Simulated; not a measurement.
Here is the system:

Host crystal: monoclinic HfO2, with a band gap (PBE, scalar-relativistic without spin-orbit coupling).

End structure of a O vacancy (surface) in a 2x1 cell of the 1x1 (100) surface of monoclinic HfO2 (cut with top plane 2 O):

```yaml
crystal:
  lattice:
    - [10.42402, 0.00000, 0.00000]
    - [0.00000, 5.35246, 0.00000]
    - [0.00000, 0.00000, 28.50000]
  atoms:
    - { symbol: O, position: [0.09314, 0.86339, 0.33630] }
    - { symbol: O, position: [0.59314, 0.86339, 0.33630] }
    - { symbol: O, position: [0.15686, 0.36339, 0.33630] }
    - { symbol: O, position: [0.65686, 0.36339, 0.33630] }
    - { symbol: Hf, position: [0.03642, 0.16033, 0.37287] }
    - { symbol: Hf, position: [0.53650, 0.16044, 0.37287] }
    - { symbol: Hf, position: [0.21354, 0.66017, 0.37288] }
    - { symbol: Hf, position: [0.71351, 0.66058, 0.37287] }
    - { symbol: O, position: [0.36950, 0.90058, 0.39965] }
    - { symbol: O, position: [0.86943, 0.90154, 0.39943] }
    - { symbol: O, position: [0.38042, 0.40064, 0.39969] }
    - { symbol: O, position: [0.88056, 0.40146, 0.39950] }
    - { symbol: O, position: [0.12177, 0.43996, 0.42378] }
    - { symbol: O, position: [0.62162, 0.44074, 0.42373] }
    - { symbol: O, position: [0.12834, 0.94021, 0.42374] }
    - { symbol: O, position: [0.62830, 0.94066, 0.42376] }
    - { symbol: Hf, position: [0.27696, 0.17521, 0.45071] }
    - { symbol: Hf, position: [0.77662, 0.17668, 0.45071] }
    - { symbol: Hf, position: [0.47319, 0.67595, 0.45086] }
    - { symbol: Hf, position: [0.97310, 0.67598, 0.45048] }
    - { symbol: O, position: [0.33459, 0.50015, 0.48801] }
    - { symbol: O, position: [0.83423, 0.50236, 0.48756] }
    - { symbol: O, position: [0.41569, 0.00118, 0.48778] }
    - { symbol: O, position: [0.91571, 0.00156, 0.48758] }
    - { symbol: O, position: [0.08384, 0.67483, 0.51237] }
    - { symbol: O, position: [0.58487, 0.67820, 0.51251] }
    - { symbol: O, position: [0.16609, 0.17450, 0.51283] }
    - { symbol: O, position: [0.66612, 0.17861, 0.51249] }
    - { symbol: Hf, position: [0.02560, 0.00052, 0.54959] }
    - { symbol: Hf, position: [0.52847, 0.00281, 0.54955] }
    - { symbol: Hf, position: [0.22167, 0.49935, 0.54938] }
    - { symbol: Hf, position: [0.72368, 0.50507, 0.54968] }
    - { symbol: O, position: [0.37280, 0.73616, 0.57667] }
    - { symbol: O, position: [0.87230, 0.73661, 0.57685] }
    - { symbol: O, position: [0.37792, 0.23641, 0.57837] }
    - { symbol: O, position: [0.87834, 0.23743, 0.57688] }
    - { symbol: O, position: [0.12064, 0.27367, 0.60137] }
    - { symbol: O, position: [0.61888, 0.28390, 0.60032] }
    - { symbol: O, position: [0.12931, 0.77467, 0.59992] }
    - { symbol: O, position: [0.63185, 0.78711, 0.60052] }
    - { symbol: Hf, position: [0.28592, 0.99829, 0.62733] }
    - { symbol: Hf, position: [0.78722, 0.01789, 0.62816] }
    - { symbol: Hf, position: [0.46087, 0.49986, 0.62694] }
    - { symbol: Hf, position: [0.96418, 0.51558, 0.62786] }
    - { symbol: O, position: [0.84226, 0.31707, 0.66445] }
    - { symbol: O, position: [0.38607, 0.77297, 0.66656] }
    - { symbol: O, position: [0.90953, 0.81627, 0.66401] }
```

Model: 47-atom slab, 9.3 Å thick at the start (thin: gaps and levels are the slab's own), 2x3x1 mesh, Fermi-Dirac 0.01 eV, dipole correction, single point; no symmetry held, on the structure that PBE left; spin-polarised from one start with parallel moments (other orders not tried), no spin-orbit, no U. The total moment went to zero, but some opposed spin density remained (absolute magnetisation 0.31 μB a cell), so the state is not a plain closed shell. The program's check for a lower electronic state was not made.

Q: Estimate the formation energy against ½ O2(g) at the same level that HSE06 at the PBE geometry, run with an electronic-structure code, returns for this input.

A: 6.57 eV

Q: What is the computed change of the step from the bottom to the top vacuum level, against the clean slab (HSE06, at the PBE geometry)?

A: 0.035 eV
